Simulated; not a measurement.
Take GaAg in the CsCl type structure (space group Pm-3m, No. 221; a = 3.232 Å; relaxed with 0.1 eV smearing) as the base. Axes: x, y, z lie along the cube axes.

Calculations: plane-wave PAW DFT at the PBEsol level (unnamed code 420 eV), no SOC, 18×18×18 k-mesh and 0.1 eV Fermi-Dirac smearing before and after the change.

Before the change:

| Quantity | Value |
|---|---|
| Volume per atom | 16.88 Å³ |

The change: biaxial strain −0.56 %, plane normal [001], relaxed out of plane (Cartesian); in-plane vectors clamped, the third vector and the atoms free.

Task: What happens to the volume per atom and in-plane stress?

Result: The volume per atom increases by 0.048 Å³ (16.88 Å³ → 16.92 Å³); the mean in-plane stress (compression positive) is -0.4 GPa.

Under biaxial strain −0.56 %, plane normal [001], relaxed out of plane the cell ends below the base's energy and under in-plane tension, although it was compressed in the plane. The atoms keep their symmetric sites: at these settings the cubic cell is elastically unstable against this tetragonal distortion. The effect is small, though: with a 14×14×14 mesh and 0.05 eV smearing the unstrained cubic cell relaxes to 16.83 Å³ per atom, a shift about as large as the one from the strain, so the size of the change, and perhaps the instability, needs a check on denser meshes.
